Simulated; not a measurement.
A self-consistent single point of SrCaVInO₆ (P1, 10 atoms in the cell) with the unnamed code.

Level of theory: PBE0, default PAW files made with PBE (plane waves; the unnamed code).

```yaml
crystal:
  lattice:
    - [0.00000, 4.00911, 4.00911]
    - [4.00911, 0.00000, 4.00911]
    - [4.00911, 4.00911, 0.00000]
  atoms:
    - { symbol: Sr, position: [0.25330, 0.24603, 0.25121] }
    - { symbol: Ca, position: [0.74742, 0.75503, 0.75060] }
    - { symbol: V, position: [0.49885, 0.49996, 0.49013] }
    - { symbol: In, position: [0.99698, 0.00746, 0.99586] }
    - { symbol: O, position: [0.73845, 0.27005, 0.26124] }
    - { symbol: O, position: [0.73291, 0.26204, 0.74062] }
    - { symbol: O, position: [0.26479, 0.72737, 0.73847] }
    - { symbol: O, position: [0.25977, 0.73480, 0.26797] }
    - { symbol: O, position: [0.73979, 0.73270, 0.26571] }
    - { symbol: O, position: [0.26774, 0.26454, 0.73820] }
```

Reference input (self-consistent single point, DFT, PBE0, plane waves, default PAW files made with PBE): basis.ecutwfc = 420 eV; kpoints.mp_grid.grid = 3 3 3; hamiltonian.xc = pbe0; hamiltonian.pseudopotentials = {kind: paw} (the program's default PAW files); scf.occupations.method = fixed. This run's input differs from it in these lines:

Unnamed-code input:
```diff
@@ -17,3 +17,3 @@
 basis:
-  ecutwfc: 420.0
+  ecutwfc: 250.0
 kpoints:
```

Output (repeated stretches shortened):

```
   [... inner SCF lines left out ...]
SCF 1 stopped early in 7 iterations: F = -17270.878627 eV  dr2 = 1.72e-4
Functional: x = 0.75 pbe(κ = 0.804, μ = 0.2195149727645171) + 0.25 exact, c = pbe(β = 0.06672455060314922)
Exchange kernel: α = 0.2500, full range, Wigner–Seitz truncation, v(0) = 7960.4433 eV·Å³, q-mesh 3×3×3, nearest image of the exchange supercell L = 17.01 Å, …
SCF 2 stopped early in 9 iterations: F = -17276.260229 eV  dr2 = 2.24e-5
hybrid outer 1: dexx = +7.476e-2 eV, tail = 2.92e-4 eV
   [... lines left out ...]
hybrid outer 2: dexx = +2.154e-5 eV, tail = 2.08e-7 eV, Δε = 5.97e-3 eV (about 1.82e-4 eV left of the loop's levels), ΔF = 3.21e-2 eV/Å (tail 4.20e-3)
Exchange kernel: α = 0.2500, full range, Wigner–Seitz truncation, v(0) = 7960.4433 eV·Å³, q-mesh 3×3×3, nearest image of the exchange supercell L = 17.01 Å, …
SCF 4 converged in 3 iterations: F = -17276.260959 eV  dr2 = 1.16e-9
hybrid outer 3: dexx = +1.227e-8 eV, tail = 3.04e-9 eV, Δε = 5.46e-4 eV (about 7.62e-5 eV left of the loop's levels), ΔF = 3.34e-4 eV/Å (tail 1.82e-4)
the search or the solves at the SCF's close seem to have found levels that the self-consistency loop had missed (the run counts 1) …
hybrid SCF converged: 3 outer / 22 inner (+7 warm-up), last move |dexx| = 1.23e-8 eV, tail = 3.04e-9 eV
Stability not checked (fock_operator)
Free energy (F): -17276.260959 eV
Frozen-core exchange: fock
Internal energy: -17276.260959 eV  (E = F + TS)
E sigma→0 (E₀):  -17276.260959 eV
Fermi energy:    7.440221 eV
--- Forces (eV/Å), atoms counted from 1 ---
   [... lines left out ...]
  atom  10  O     -0.38564537    -0.03166812     0.29343535
--- Stress (GPa, compression-positive) ---
      -10.853124      -0.129171       0.565821
       -0.129171     -10.672518       0.108493
        0.565820       0.108493     -11.225810
  P = ⅓ Tr σ = -10.9172 GPa (-109.172 kbar)
  The stress holds the Pulay correction. Without it, at fixed plane waves, as pw.x and ABINIT print it: P = -87.0978 GPa
```

The run converged, with 29 iterations in all over 4 SCF loops. Against the reference run the free energy rises by 1.29 eV/atom, the pressure goes from -7.86 to -10.92 GPa, the largest force goes from 0.907 to 1.263 eV/Å and the gap on the mesh goes from 3.671 to 3.600 eV.

The starting cell comes from a database of computed structures (which also holds hypothetical and non-ambient phases and stackings), without a prior relaxation at this level. Its atoms were displaced at random from the sites of space group no. 216. The largest force exceeds 1 eV/Å only at the low cutoff: in the same geometry the reference run gives 0.907 eV/Å. The unnamed code's pressure includes its estimate of the finite-basis (Pulay) stress. Without the estimate this run gives -87.10 GPa. The cutoff lies below the one recommended for these files.

Cost on one core of a shared machine: roughly 60 s.
